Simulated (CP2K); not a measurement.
# A short convergence ladder for Al (Fm-3m, 1 atom in the cell)

```
CELL_PARAMETERS angstrom
      2.87237     0.00000     0.00000
      1.43619     2.48755     0.00000
      1.43619     0.82918     2.34528
ATOMIC_POSITIONS crystal
  Al 0.00000 0.00000 0.00000
```

Base method: PBEsol, GPW, DZVP-MOLOPT-SR-GTH basis, GTH-PBE potentials (GTH_POTENTIALS) run with CP2K.

Base settings: CUTOFF = 400 Ry; REL_CUTOFF = 60 Ry; SMEAR/METHOD = GAUSSIAN; SIGMA = 0.1 eV; KPOINTS/SCHEME = MONKHORST-PACK 6 6 6; GAMMA_CENTERED = T; XC_FUNCTIONAL = PBE:PBESOL; Al/BASIS_SET = DZVP-MOLOPT-SR-GTH; Al/POTENTIAL = GTH-PBE-q3; METHOD = GPW.

Core times come from one kind of shared machine, to one figure; runs under 30 s give none.

**The size of a vacancy's supercell**

On Al (Fm-3m, 2 atoms in the cell), and larger cells.

Steps: 2 x 1 x 1 supercell, one Al atom taken out, nothing relaxed; 2 x 2 x 1 supercell, one Al atom taken out, nothing relaxed; and so on, with the mesh thinned in proportion.

Only quantities that move along the ladder and can be compared are tabulated.

| atoms | unrelaxed vacancy energy (eV) | core time / last (rough) |
|---|---|---|
| 2 | 1.050 | – |
| 4 | 1.340 | 0.4 |
| 8 | 1.049 | 0.6 |
| 12 | 1.152 | 0.6 |
| 18 | 0.995 | 1 |

Smallest size that holds the unrelaxed vacancy energy within 0.1 eV: not settled: the last two steps still differ by 0.16 eV, over half the tolerance, so the ladder does not show it.

On the base run: the starting cell has typed, rounded lattice constants, without a prior relaxation at this level. Its lattice was rescaled by up to half a per cent. Values carry the incompleteness of an atom-centred basis. The potentials were made for another functional than the one used. Without a gap this mesh is coarse (it stands for a supercell whose shortest vector is 17 Å).
